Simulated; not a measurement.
The parent structure is ZrO2 (space group P4_2/nmc, No. 137; a = 3.621 Å, c = 5.284 Å). Axes: x, y, z lie along a, b, c of the conventional cell.

All numbers come from plane-wave PAW DFT at the PBE level (unnamed code 420 eV), no SOC, earlier PAW set.

Base values:

Band gap: 4.04 eV

The change: uniaxial strain ε_yy = +2.10 %, all other strain components held at zero; the atoms relax in the strained cell.

Predict the new stress.

The stress (xx, yy, zz, yz, xz, xy; compression positive) amounts to (-4.24, -6.56, -0.92, 0.00, 0.00, 0.00) GPa.

Predict the new band gap.

The band gap falls by 0.17 eV, from 4.04 eV to 3.87 eV.

Stability against distortions was not tested. This is not the structure that ZrO2 has at room temperature and ambient pressure.
